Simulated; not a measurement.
Migration barriers of interstitials in chalcogenides: PBE bands (plane waves to 420 eV, PAW, climbing-image NEB) beside r2SCAN single points (500 eV) at the PBE geometries. Forward barriers of single hops from the lowest site run, static nuclei, no finite-size correction. The rows are a random draw from the bands that converged and passed our checks of state and shape. Saddle orders were checked for a part of the study's bands only and are not shown. Charge states are imposed. Spin-orbit coupling is left out.

| Defect | Route | Hop (Å), direction in the unit cell | End over start, densest mesh run (eV) | Cell and PBE mesh | r2SCAN k-points | PBE (eV) | r2SCAN (eV) |
|---|---|---|---|---|---|---|---|
| interstitial Na in CaS (Fm-3m), charge +1 | Na moves farthest | 2.85 along (0.50, 0.00, 0.00) | 0.00 | 64 sites, Γ | same mesh | 1.09 | 1.21 |
| interstitial Li in kesterite Cu2ZnSnS4, charge +1 | Li moves farthest | 2.39 along (-0.20, 0.28, 0.13) | 0.25 | 64 sites, one k-point at (0.250, 0.250, 0.250) | same mesh | 0.42 | 0.41 |
| interstitial Li in kesterite Cu2ZnSnS4, charge +1 | Li moves farthest | 2.39 along (0.21, -0.27, 0.13) | 0.25 | 64 sites, one k-point at (0.250, 0.250, 0.250) | same mesh | 0.43 | 0.42 |
| interstitial Na in zinc-blende ZnS, charge +1 | Na moves farthest | 2.36 along (0.25, 0.25, 0.25) | 0.21 | 64 sites, Γ | same mesh | 0.85 | 0.87 |
| interstitial Cu in zinc-blende ZnS, charge +1 | Cu moves farthest | 3.83 along (0.00, -0.50, -0.50) | 0.00 | 64 sites, Γ | same mesh | 0.47 | (withheld) |
| interstitial Pb in rock-salt PbS, charge +2 | Pb moves farthest | 2.97 along (0.01, 0.00, -0.49) | 0.00 | 64 sites, one k-point at (0.250, 0.250, 0.250) | same mesh | 1.27 | 1.34 |
| interstitial Li in zinc-blende ZnS, charge +1 | Li moves farthest | 2.36 along (-0.25, -0.25, -0.25) | 0.29 | 64 sites, Γ | same mesh | 0.55 | 0.59 |
| interstitial Zn in zinc-blende ZnS, charge +2 | Zn moves farthest | 3.84 along (0.00, -0.50, -0.50) | 0.00 | 64 sites, Γ | same mesh | 0.65 | (withheld) |

What belongs in the gaps?


- interstitial Cu in zinc-blende ZnS, charge +1, r2SCAN (eV): 0.51
- interstitial Zn in zinc-blende ZnS, charge +2, r2SCAN (eV): 0.76
